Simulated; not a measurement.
Base system: BAs in the zinc blende structure (space group F-43m, No. 216; a = 4.768 Å).

Modification: P takes the place of As on all its sites, then cell and atoms are relaxed.

Levels (PAW): PBEsol (420 eV, spin-orbit coupling left out); r2SCAN (500 eV, without spin-orbit coupling); HSE06 (420 eV, no SOC).

At the geometry relaxed with PBEsol, these levels gave the following band gaps, in shuffled order: (a) 1.94 eV, (b) 1.40 eV, (c) 1.11 eV.

Task: Match each gap to its level.

Result: (a) HSE06; (b) r2SCAN; (c) PBEsol.

Single points use the geometry relaxed with PBEsol. HSE06 gaps are upper bounds (no full band path). No phonon test of stability was made.
